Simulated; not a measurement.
# Response to strain in ZnGeP2

Consider ZnGeP2 in the chalcopyrite structure (space group I-42d, No. 122; a = 5.424 Å, c = 10.710 Å). Axes: x, y, z lie along a, b, c of the conventional cell.

Strains are applied to the cell and any free atomic positions relax; under biaxial strain the out-of-plane vector relaxes too.

All numbers come from PBEsol/PAW, no spin-orbit coupling, earlier PAW set.

Notes on the quantities. pressure: mean of the normal stresses, compression positive; energy relative to the base: free energy F.

| variant | smallest direct gap | pressure | volume per atom | energy relative to the base | band gap |
|---|---|---|---|---|---|
| base | 1.24 eV | 0.00 GPa | 19.69 Å³ | 0 meV/atom | 1.07 eV |
| biaxial strain −1.90 %, plane normal [001], relaxed out of plane | 1.37 eV | 1.82 GPa | 19.28 Å³ | +6.2 meV/atom | 0.97 eV |
| biaxial strain −0.56 %, plane normal [001], relaxed out of plane | 1.32 eV | 0.51 GPa | 19.57 Å³ | +0.5 meV/atom | 1.08 eV |
| tensor shear ε_yz = +0.96 % | 1.19 eV | 0.01 GPa | 19.69 Å³ | +1.5 meV/atom | 0.99 eV |

Whether these cells are dynamically stable was not tested.
